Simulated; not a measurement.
Start of a relaxation of AlN-ML on MoS2 (MoS2 trigonal-prismatic (1H); with S of the lower layer towards Al/N of the upper; AlN-ML a predicted or substrate-bound sheet, here free; layers strained to one cell):

```yaml
crystal:
  lattice:
    - [3.15398, 0.00000, 0.00000]
    - [-1.57699, 2.73143, 0.00000]
    - [0.00000, 0.00000, 24.47000]
  atoms:
    - { symbol: S, position: [0.66667, 0.33333, 0.36780] }
    - { symbol: Mo, position: [0.33333, 0.66667, 0.43155] }
    - { symbol: S, position: [0.66667, 0.33333, 0.49530] }
    - { symbol: Al, position: [0.66667, 0.33333, 0.63220] }
    - { symbol: N, position: [0.00000, 0.00000, 0.63220] }
```

These are PBE (plane waves to 420 eV, PAW) values and carry that method's errors. Scalar-relativistic, without spin–orbit coupling; the runs are not spin-polarised. Its k-point mesh 12×12×1, Fermi–Dirac width 0.01 eV. A dipole correction is on.

Without a dispersion term the force test is met over a range of spacings. Held fixed: the whole cell; free forces relaxed under 0.012 eV/Å.

### Question
What does it relax into, and how much energy is released?

### Answer
The energy falls by 0.010 eV, and the end has space group P3m1, which the start had and the run cannot lower; the largest move of an atom within the cell is 0.170 Å (Al4).

```yaml
crystal:
  lattice:
    - [3.15398, 0.00000, 0.00000]
    - [-1.57699, 2.73143, 0.00000]
    - [0.00000, 0.00000, 24.47000]
  atoms:
    - { symbol: S, position: [0.66667, 0.33333, 0.37143] }
    - { symbol: Mo, position: [0.33333, 0.66667, 0.43573] }
    - { symbol: S, position: [0.66667, 0.33333, 0.49996] }
    - { symbol: Al, position: [0.66667, 0.33333, 0.62524] }
    - { symbol: N, position: [0.00000, 0.00000, 0.62669] }
```
